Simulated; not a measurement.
Start of a relaxation of (B,Al)N alloy cell Al11B5N16 (wurtzite start), prepared with a machine-learned potential:

```
CELL_PARAMETERS angstrom
      6.07811    -0.07105     0.02402
     -3.10092     5.25960     0.01491
      0.03935     0.05109     9.45569
ATOMIC_POSITIONS crystal
  Al 0.17128 0.33793 0.00977
  Al 0.17700 0.32910 0.48183
  Al 0.15370 0.83270 0.01879
  Al 0.17916 0.83133 0.47427
  B  0.63439 0.30875 0.00861
  B  0.66928 0.33174 0.48682
  Al 0.65873 0.81914 0.00948
  Al 0.67749 0.84078 0.49715
  B  0.36082 0.14256 0.25250
  Al 0.33417 0.16623 0.74062
  B  0.38780 0.61618 0.26990
  Al 0.32811 0.66716 0.75077
  Al 0.82871 0.18840 0.24347
  Al 0.82774 0.17452 0.74881
  B  0.86890 0.76103 0.27512
  Al 0.82723 0.65373 0.74941
  N  0.18907 0.38951 0.20433
  N  0.16773 0.33360 0.68187
  N  0.12417 0.89325 0.21249
  N  0.16528 0.82953 0.67563
  N  0.59472 0.25363 0.16674
  N  0.66530 0.33569 0.65682
  N  0.66259 0.79897 0.21148
  N  0.67043 0.83387 0.69218
  N  0.38154 0.18522 0.41861
  N  0.34620 0.17350 0.93796
  N  0.35174 0.66677 0.41978
  N  0.32495 0.67395 0.94648
  N  0.82388 0.18746 0.43958
  N  0.81586 0.17206 0.95113
  N  0.82713 0.65145 0.42402
  N  0.80491 0.62026 0.95159
```

The numbers are results of PBE (plane waves to 420 eV, PAW), not measurements. Scalar-relativistic, without spin–orbit coupling. Its k-point mesh 4×4×2, Fermi–Dirac width 0.01 eV.

Held fixed: nothing of the cell; free forces relaxed under 0.03 eV/Å.

### Question
What does it relax into, and how much energy is released?

### Answer
The energy falls by 0.392 eV, and the end has space group P1.

```
CELL_PARAMETERS angstrom
      6.08264    -0.07815     0.04699
     -3.10793     5.35353    -0.05857
      0.07345    -0.06026     9.53301
ATOMIC_POSITIONS crystal
  Al 0.17264 0.34243 0.00901
  Al 0.17783 0.32806 0.48443
  Al 0.15178 0.83054 0.01150
  Al 0.17775 0.82576 0.48075
  B  0.62936 0.30097 0.00928
  B  0.63951 0.26239 0.50348
  Al 0.65852 0.81800 0.00661
  Al 0.67770 0.84168 0.49641
  B  0.37034 0.13282 0.25403
  Al 0.32800 0.15629 0.74441
  B  0.38567 0.62510 0.26895
  Al 0.32858 0.66061 0.74983
  Al 0.83104 0.19938 0.24491
  Al 0.82927 0.16352 0.75169
  B  0.87964 0.79440 0.27064
  Al 0.82260 0.64413 0.74570
  N  0.18034 0.40915 0.20180
  N  0.16755 0.32582 0.68321
  N  0.13007 0.92022 0.19841
  N  0.16309 0.82071 0.67955
  N  0.60066 0.26958 0.16922
  N  0.65746 0.31496 0.65999
  N  0.65788 0.80863 0.20736
  N  0.67000 0.82717 0.69118
  N  0.38957 0.17789 0.42281
  N  0.35109 0.17426 0.93963
  N  0.35046 0.66166 0.42260
  N  0.32484 0.67070 0.94435
  N  0.81830 0.18747 0.44298
  N  0.81383 0.17073 0.95267
  N  0.86183 0.71904 0.41408
  N  0.80282 0.61594 0.94654
```
